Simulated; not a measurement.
Input:

End structure of the (21-32) surface of hexagonal (lonsdaleite) Si in its 1x1 cell, outermost plane spacing 0.10 Å in the ideal cut (in the relaxation 2 Si–Si bonds formed; like top atoms buckled by 0.6 Å):

```xyz
38
Lattice="7.4395 0.0000 0.0000 3.4515 9.3774 0.0000 0.0000 0.0000 27.0000" Properties=species:S:1:pos:R:3 pbc="T T T"
Si     4.3705     7.1070     8.8491
Si     6.2309     5.7952     8.2284
Si     3.1628     1.5098     8.5756
Si     9.6337     6.1545     9.0410
Si     7.0296     1.3129     9.9282
Si     4.8889     9.3776     9.4568
Si     2.4697     3.7549     9.7061
Si     4.8487     0.5843    10.1349
Si     6.0594     4.9953    10.4713
Si     7.7753     3.3754    10.6643
Si     8.8023     7.6545    10.7704
Si     4.0719     4.0441    11.4039
Si     5.0937     8.5213    11.7033
Si     6.7815     6.8487    11.7537
Si     4.4382     1.8141    12.1540
Si     3.0084     7.6899    12.5037
Si     8.0832     2.6194    12.9067
Si     2.3575     0.9962    12.9967
Si     3.3457     5.4426    13.1618
Si     6.0878     1.7330    13.8382
Si     7.0760     6.1794    14.0033
Si     8.7897     4.5562    14.0933
Si     9.8765     8.8630    14.4963
Si     4.9952     5.3615    14.8460
Si     2.6520     0.3269    15.2463
Si     7.7913     8.0316    15.2967
Si     5.3616     3.1315    15.5961
Si     4.0826     8.8984    16.2296
Si     1.6581     3.8002    16.3357
Si     3.3740     2.1803    16.5287
Si     4.5847     6.5913    16.8651
Si     6.9638     3.4207    17.2939
Si     7.9960     7.1754    17.5432
Si     2.4038     5.8627    17.0718
Si     7.2392     1.0211    17.9590
Si     6.2706     5.6658    18.4244
Si     3.2025     1.3804    18.7716
Si     8.5145     9.4459    18.1509
```

Set-up: 38 atoms, 10.6 Å thick at the start; mesh 4x3x1; 0.025 eV smearing; dipole correction on; all atoms relaxed; start symmetry kept, larger cells not searched; no spin (no spin-polarised run to compare, though such a face may carry moments), no spin-orbit, no U. Its gap by band count is narrow, 0.09 eV on this mesh, and the smearing reaches across it.

Task: What surface energy (mean of both faces) does PBE give?

Result: 1.52 J/m²
